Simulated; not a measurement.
Starting geometry of a relaxation of a model of amorphous C12Sb12Te36, as a machine-learned potential (CHGNet) left it. It is a model cell: composition and starting density were chosen by hand, and all elements were melted together.

```xyz
60
Lattice="12.3840 0.0000 0.0000 0.0000 12.3840 0.0000 0.0000 0.0000 12.3840" Properties=species:S:1:pos:R:3 pbc="T T T"
C      3.9139     3.2395     3.3728
C      6.9831     9.8285     1.7627
C      2.4513     8.5327     8.6800
C      7.3830    10.2172     2.9545
C      1.7179     2.2938     2.2858
C      2.8137     2.7335     2.8627
C      7.7051    10.4931     4.2031
C      1.0770     5.7716     9.2612
C      2.9831     9.4849     9.4462
C     11.1447     0.6917     6.2962
C      1.8283     3.7643    11.9914
C      4.7470     4.7884     5.7635
Sb     5.0979     8.7314     1.7081
Sb     3.6472     2.4299    11.7134
Sb     6.3037    11.3068     5.6429
Sb     0.6723     3.6720    10.0382
Sb     8.3681    10.0451     0.0960
Sb     7.9081     2.0098     0.3683
Sb     0.9038     8.1348     0.8451
Sb    10.4917     0.3076     4.1698
Sb     0.3175     3.6258     1.2533
Sb    10.0525     2.3860     7.1993
Sb    11.9500    11.4293     7.5853
Sb     8.2088     7.4658     8.9937
Te     9.8941     6.8047     6.6389
Te     4.1982     2.8557     5.4720
Te     6.9858     0.0405    10.6464
Te    12.0855    11.2701    10.6023
Te     6.2066     9.2851     7.7481
Te     8.8861     4.7424    10.1742
Te     2.8340     1.6472     9.0435
Te     0.7899     1.0281     5.7364
Te     5.3904     0.3115     0.5357
Te     4.4238     6.6888     5.2607
Te     1.2536    10.1229     3.0688
Te     9.7924     3.3989     4.3423
Te     9.8966     9.9428     9.3272
Te     3.2889     5.2838     0.0517
Te    10.3778     8.0088     0.9899
Te     6.3585     3.5563    10.5500
Te     1.3448     0.3431     1.6436
Te     7.6878     0.8108     7.4850
Te     3.1204     9.4580    11.6247
Te     1.1263     6.0717     3.0478
Te     1.1967     8.9939     7.0106
Te    11.0120     1.4519     9.9451
Te     6.7396     6.7916     2.9891
Te     6.5570     4.9415     6.6352
Te     5.2827     4.3561     2.1393
Te     6.5142     7.9312    11.3915
Te     7.8135     1.6545     3.4823
Te     3.0582     6.4517     8.8895
Te    10.9211     6.6669     4.0067
Te     3.8101    11.2679     8.6448
Te     9.5888    10.0385     5.0470
Te     0.3193     5.0006     7.3968
Te     3.9214    10.4970     3.9733
Te     9.8547     4.3334     0.4737
Te     9.9783    12.3556     1.2141
Te    12.2696     6.8874    10.6468
```

Computed with PBE-D3(BJ), scalar-relativistic without spin-orbit coupling, PAW (unnamed code default set, large-core Te) (plane waves to 420 eV). Sampling: one k-point at (1/4, 1/4, 1/4); Fermi-Dirac width 0.05 eV; no spin polarisation. The cell may change its volume and shape.

Cut-offs for bonds: C-C 1.60 Å, C-Sb 2.48 Å, C-Te 2.46 Å, Sb-Sb 3.34 Å, Sb-Te 3.34 Å, Te-Te 3.16 Å.

Problem. What does the relaxation do?

Solution. The energy falls by 182 meV/atom in 50 steps, and the largest force component goes from 1.42 to 0.026 eV/Å. The calculation finished and met its thresholds. The volume changes by -11.7 %, to 1676.7 Å³ (the energy change holds a step of up to some meV/atom where a fresh plane-wave basis is taken at the new cell). Stress components of up to 0.0 GPa stay. Mean coordination at one set of cut-offs (metal atoms count anions alone where O, N, F or Cl are present): C 3.08 to 3.08, Sb 4.92 to 4.33, Te 2.56 to 2.81. A later run seeded with moments lost them.

Problem. Which 12 atoms move most, and how (Å, apart from the cell's own change and a common shift)?

Solution. 
```json
[
 {"atom": "Te41", "dx": "1.76", "dy": "-0.36", "dz": "-0.02"},
 {"atom": "Te29", "dx": "-0.86", "dy": "-0.84", "dz": "-1.32"},
 {"atom": "Sb15", "dx": "0.07", "dy": "1.05", "dz": "-1.30"},
 {"atom": "Te33", "dx": "0.97", "dy": "0.85", "dz": "0.62"},
 {"atom": "Te36", "dx": "0.07", "dy": "1.41", "dz": "0.10"},
 {"atom": "Te28", "dx": "0.39", "dy": "0.63", "dz": "1.01"},
 {"atom": "Te34", "dx": "-1.06", "dy": "-0.29", "dz": "0.44"},
 {"atom": "Sb24", "dx": "-0.33", "dy": "0.69", "dz": "-0.80"},
 {"atom": "Te42", "dx": "-0.30", "dy": "-1.06", "dz": "0.03"},
 {"atom": "Sb18", "dx": "1.07", "dy": "0.16", "dz": "0.18"},
 {"atom": "Te25", "dx": "0.02", "dy": "-0.84", "dz": "0.70"},
 {"atom": "Te58", "dx": "0.28", "dy": "0.67", "dz": "0.78"}
]
```
